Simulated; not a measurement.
PbTe: pressure series

Base system: PbTe in the rock salt structure (space group Fm-3m, No. 225; a = 6.5690 Å).

Cell and atoms are relaxed at each pressure.

The values are results of PBE/PAW, scalar-relativistic without spin-orbit coupling, not measurements.

**Question.** Only one of these has no band gap. Which?
(A) pressure −2 GPa
(B) pressure 50 GPa
(C) pressure −1 GPa
(D) pressure 3 GPa
(E) pressure 15 GPa

**Answer.** B, pressure 50 GPa. Computed: pressure 50 GPa: zero; pressure −2 GPa: 0.92 eV; pressure −1 GPa: 0.88 eV; pressure 3 GPa: 0.69 eV; pressure 15 GPa: 0.23 eV

A case with no gap was solved on a k-mesh chosen for an insulator, which is coarse for it. Leaving out spin-orbit coupling makes the gap of rock salt PbTe much too large, so with it the gap would close at a far lower pressure. Load acts through the strain it causes; cell and atoms are relaxed under it. Whether these cells are dynamically stable was not tested. All cells keep the rock salt structure, which real PbTe leaves for other phases well below 50 GPa; those phases were not computed. All final runs are without spin polarisation.
